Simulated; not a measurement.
```
CELL_PARAMETERS angstrom
      3.12838     0.00000     0.00000
      0.00000     4.41669     0.00000
      0.00000     0.00000    21.59511
ATOMIC_POSITIONS crystal
  Ga 0.00000 0.00000 0.00284
  N  0.00000 0.50000 0.99672
  Ga 0.50000 0.50000 0.06837
  N  0.50000 0.00000 0.06797
  Ga 0.00000 0.00000 0.13921
  N  0.00000 0.50000 0.13687
  Ga 0.50000 0.50000 0.20750
  N  0.50000 0.00000 0.20750
  Ga 0.00000 0.00000 0.27579
  N  0.00000 0.50000 0.27813
  Ga 0.50000 0.50000 0.34663
  N  0.50000 0.00000 0.34703
  Ga 0.00000 0.00000 0.41216
  N  0.00000 0.50000 0.41827
  Nb 0.50000 0.50000 0.49540
  N  0.50000 0.00000 0.48307
  Nb 0.00000 0.00000 0.55855
  N  0.00000 0.50000 0.56686
  Nb 0.50000 0.50000 0.63732
  N  0.50000 0.00000 0.63294
  Nb 0.00000 0.00000 0.70750
  N  0.00000 0.50000 0.70750
  Nb 0.50000 0.50000 0.77768
  N  0.50000 0.00000 0.78205
  Nb 0.00000 0.00000 0.85645
  N  0.00000 0.50000 0.84814
  Nb 0.50000 0.50000 0.91959
  N  0.50000 0.00000 0.93192
```

Computed with PBE (plane waves to 420 eV, PAW). Scalar-relativistic, without spin–orbit coupling; the runs are not spin-polarised. Its k-point mesh 12×8×2, Fermi–Dirac width 0.05 eV.

Task: This cell holds two materials in layers. Name them, and give its main results.

Result: A (110) superlattice of 7 layers of GaN and 7 of NbN (both in the rock salt type), in-plane lattice that of NbN; the cell holds Ga7N14Nb7 (GaN and NbN held in this type, which need not be the stable form); the substrate's cell, relaxed on its own mesh, departs from cubic by 0.2 %.
The strain of bulk GaN held on this lattice, in plane and along the normal is +3.65 and +3.48 %, then -1.22 %.
